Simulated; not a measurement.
## A short convergence ladder for KZnF3 (P4mm, 5 atoms in the cell)

```xyz
5
Lattice="4.0621 0.0000 0.0000 0.0000 4.0621 0.0000 0.0000 0.0000 4.0621" Properties=species:S:1:pos:R:3 pbc="T T T"
K      0.0000     0.0000     0.0500
Zn     2.0311     2.0311     2.0311
F      2.0311     0.0000     2.0311
F      0.0000     2.0311     2.0311
F      2.0311     2.0311     0.0000
```

Base method: PBE (plane waves, PAW).

Base settings: basis.ecutwfc = 420 eV; kpoints.mp_grid.grid = 6 6 6; hamiltonian.xc = pbe; hamiltonian.pseudopotentials = {kind: paw} (the program's default PAW files); scf.occupations.method = fermi_dirac; scf.occupations.width = 0.01 eV.

**The width of Fermi-Dirac smearing**

The mesh stays at the base's, so the ladder's end is converged at best in this setting alone.

Only quantities that move along the ladder and can be compared are tabulated.

| scf.occupations.width | free energy less the last step's (meV/atom) | pressure (GPa) |
|---|---|---|
| 1 eV | -48.19 | 5.62 |
| 0.5 eV | -1.05 | 3.84 |
| 0.2 eV | 0.00 | 3.78 |
| 0.1 eV | 0.00 | 3.78 |
| 0.02 eV | 0.00 | 3.78 |

Widest scf.occupations.width that holds the pressure within 0.05 GPa of the last step, with all finer ones: 0.2 eV; the step before is off by 0.06 GPa.

Widest scf.occupations.width that holds the free energy within 2 meV/atom of the last step, with all finer ones: 0.5 eV; the step before is off by 48 meV/atom.

On the base run: the starting cell has typed, rounded lattice constants, without a prior relaxation at this level. Its lattice was rescaled by up to half a per cent. One atom was moved a little off its site on purpose. In the base run, with a pressure of about 4 GPa the cell is away from its equilibrium volume at this level. The program's pressure includes its estimate of the finite-basis (Pulay) stress.

Keys are those of the program.
